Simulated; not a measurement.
Starting structure for a constructed model of the (111) surface of silicon, (√3x√3)R30° Sn adatom at T4 (bottom of the slab: 3 H on 3 bottom sites).

```yaml
crystal:
  lattice:
    - [5.80181, 3.34968, 0.00000]
    - [-5.80181, 3.34968, 0.00000]
    - [0.00000, 0.00000, 30.00000]
  atoms:
    - { symbol: Si, position: [0.00000, 0.00000, 0.32343] }
    - { symbol: Si, position: [0.33333, 0.66667, 0.32343] }
    - { symbol: Si, position: [0.66667, 0.33333, 0.32343] }
    - { symbol: Si, position: [0.00000, 0.66667, 0.34975] }
    - { symbol: Si, position: [0.33333, 0.33333, 0.34975] }
    - { symbol: Si, position: [0.66667, 0.00000, 0.34975] }
    - { symbol: Si, position: [0.00000, 0.66667, 0.42870] }
    - { symbol: Si, position: [0.33333, 0.33333, 0.42870] }
    - { symbol: Si, position: [0.66667, 0.00000, 0.42870] }
    - { symbol: Si, position: [0.00000, 0.33333, 0.45502] }
    - { symbol: Si, position: [0.33333, 0.00000, 0.45502] }
    - { symbol: Si, position: [0.66667, 0.66667, 0.45502] }
    - { symbol: Si, position: [0.00000, 0.33333, 0.53397] }
    - { symbol: Si, position: [0.33333, 0.00000, 0.53397] }
    - { symbol: Si, position: [0.66667, 0.66667, 0.53397] }
    - { symbol: Si, position: [0.00000, 0.00000, 0.56029] }
    - { symbol: Si, position: [0.33333, 0.66667, 0.56029] }
    - { symbol: Si, position: [0.66667, 0.33333, 0.56029] }
    - { symbol: Si, position: [0.00000, 0.00000, 0.63924] }
    - { symbol: Si, position: [0.33333, 0.66667, 0.63924] }
    - { symbol: Si, position: [0.66667, 0.33333, 0.63924] }
    - { symbol: Si, position: [0.00000, 0.66667, 0.66556] }
    - { symbol: Si, position: [0.33333, 0.33333, 0.66556] }
    - { symbol: Si, position: [0.66667, 0.00000, 0.66556] }
    - { symbol: H, position: [0.00000, 0.00000, 0.27409] }
    - { symbol: H, position: [0.33333, 0.66667, 0.27409] }
    - { symbol: H, position: [0.66667, 0.33333, 0.27409] }
    - { symbol: Sn, position: [0.00000, 0.00000, 0.72591] }
```

All values below come from PBE (plane waves to 420 eV, PAW).

Set-up: 28 atoms, 13.6 Å thick at the start with caps and adatoms (thin: gaps and levels are the slab's own); mesh 5x5x1; 0.025 eV smearing; dipole correction on; 6 atoms held, the rest relaxed; symmetry of the start imposed; spin-polarised, no spin-orbit, no U. Held atoms (counted from 1): 1, 2, 3, 4, 5, 6.

Question: Which atoms move most when this structure relaxes, how far, and what energy is gained?

Answer: the energy falls by 0.54 eV. In PBE it is, or lies within 0.01 eV a 1x1 cell of, the lowest of the 2 structures of its composition computed so far; subsurface sites and larger cells were not tried. Moves over a fifth of the largest (Å, atoms counted from 1):

```csv
atom,Δx,Δy,Δz
Si19,0.00,0.00,-0.33
Si16,0.00,0.00,-0.27
Si20,0.00,0.00,0.14
Si21,0.00,0.00,0.14
Si22,-0.12,0.07,-0.02
Si23,0.00,-0.14,-0.02
Si24,0.12,0.07,-0.02
Si17,0.00,0.00,0.09
Si18,0.00,0.00,0.09
```

Path of the relaxation:

| step | E − E_final (eV) | largest force component (eV/Å) |
|---|---|---|
| 1 | 0.540 | 2.433 |
| 2 | 0.096 | 0.334 |
| 3 | 0.003 | 0.146 |
| 4 | 0.000 | 0.039 |
| 5 | 0.000 | 0.004 |
